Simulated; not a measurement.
Input:

End structure of the (100) surface of cubic HfO2 (a high-symmetry phase, unstable at 0 K and held by its symmetry) in its 1x1 cell (cut with top plane Hf, bottom plane Hf), relaxed from an ideal cut (the real face may reconstruct), outermost plane spacing 1.27 Å in the ideal cut (one of several cuts of this face), with 1 Hf a cell over the bulk's ratio:

```yaml
crystal:
  lattice:
    - [3.60452, 0.00000, 0.00000]
    - [0.00000, 3.60452, 0.00000]
    - [0.00000, 0.00000, 29.00000]
  atoms:
    - { symbol: Hf, position: [0.50000, 0.50000, 0.28411] }
    - { symbol: O, position: [0.00000, 0.50000, 0.32415] }
    - { symbol: O, position: [0.50000, 0.00000, 0.32415] }
    - { symbol: Hf, position: [0.00000, 0.00000, 0.36837] }
    - { symbol: O, position: [0.50000, 0.00000, 0.41209] }
    - { symbol: O, position: [0.00000, 0.50000, 0.41209] }
    - { symbol: Hf, position: [0.50000, 0.50000, 0.45608] }
    - { symbol: O, position: [0.00000, 0.50000, 0.50000] }
    - { symbol: O, position: [0.50000, 0.00000, 0.50000] }
    - { symbol: Hf, position: [0.00000, 0.00000, 0.54392] }
    - { symbol: O, position: [0.50000, 0.00000, 0.58791] }
    - { symbol: O, position: [0.00000, 0.50000, 0.58791] }
    - { symbol: Hf, position: [0.50000, 0.50000, 0.63163] }
    - { symbol: O, position: [0.00000, 0.50000, 0.67585] }
    - { symbol: O, position: [0.50000, 0.00000, 0.67585] }
    - { symbol: Hf, position: [0.00000, 0.00000, 0.71589] }
```

Slab: 16 atoms, Hf6O10, 12.7 Å thick at the start; k 7x7x1, smearing 0.025 eV, dipole-corrected; all atoms relaxed; start symmetry kept, larger cells not searched; no spin, no spin-orbit, no U.

What ionisation potential (bulk valence edge below the top vacuum level) does the program with PBE give?

8.30 eV

What electron affinity (the ionisation potential less the bulk band gap) does PBE give?

4.55 eV
